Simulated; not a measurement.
System: Al vacancy in wurtzite AlN (charge state -3). The step: one Al atom jumps into the vacancy from a nearby Al site; the atom moves 3.04 Å along (-0.97, 0.00, 0.00) of the unit cell; the moving atom starts with neighbours N at 1.80, N at 1.90, N at 1.92, N at 1.94 Å and ends with N at 1.80, N at 1.90, N at 1.92, N at 1.94 Å. A PBE band (plane-wave PAW, the Γ point alone, 72 host sites, 22 SCF runs with any check of the saddle's order, static, no finite-size correction) gives a forward barrier of 2.44 eV. The saddle point's order was not checked, and it lies on a symmetry element of the cell, where a band can be held. The charge state is imposed; whether it is stable for some Fermi level was not computed. Forms of the defect that were not tried may lie lower.

Single points at the band's start and saddle point can refine it. Rough cost of one point, in units of the band's mean SCF on the same machine:

```tsv
Level	Cost of one point
PBE, a 2×2×2 k-point mesh shifted by half a step along c	about 6
r2SCAN at 500 eV, the Γ point alone	about 4
```

### Question
Which of these move the barrier by more than 0.1 eV, and how far does each move it?

### Answer
PBE, a 2×2×2 k-point mesh shifted by half a step along c: -0.16 eV; r2SCAN at 500 eV, the Γ point alone: +0.26 eV. Each functional is compared with PBE at the same k-points.

The program is a first-principles code.
